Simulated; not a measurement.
The starting structures come from a database of crystals and need not be the phases stable at ambient conditions.

Crystal: Cs₂PdCl₄ (P4/mmm, not sure to be the ambient phase, 7 atoms a cell, 37.6 Å³ an atom); planes in its conventional cell.

Level of theory: r2SCAN (plane waves, PAW).

The gap is the functional's own. No spin-orbit coupling. Mid-gap values are interpolated on the energy grid.

```json
[
 {"plane": "(001)", "area of the cell (Å²)": "56.4", "mid-gap κ (1/Å)": "0.48", "largest κ in the gap (1/Å)": "0.50"},
 {"plane": "(110)", "area of the cell (Å²)": "49.6", "mid-gap κ (1/Å)": "[?]", "largest κ in the gap (1/Å)": "[?]"},
 {"plane": "(111)", "area of the cell (Å²)": "75.1", "mid-gap κ (1/Å)": "[?]", "largest κ in the gap (1/Å)": "[?]"}
]
```

Question: The slowest decay depends on the direction. Supply the withheld values.

Answer: 
- (110), mid-gap κ (1/Å): 0.41
- (110), largest κ in the gap (1/Å): 0.44
- (111), mid-gap κ (1/Å): 0.42
- (111), largest κ in the gap (1/Å): 0.43
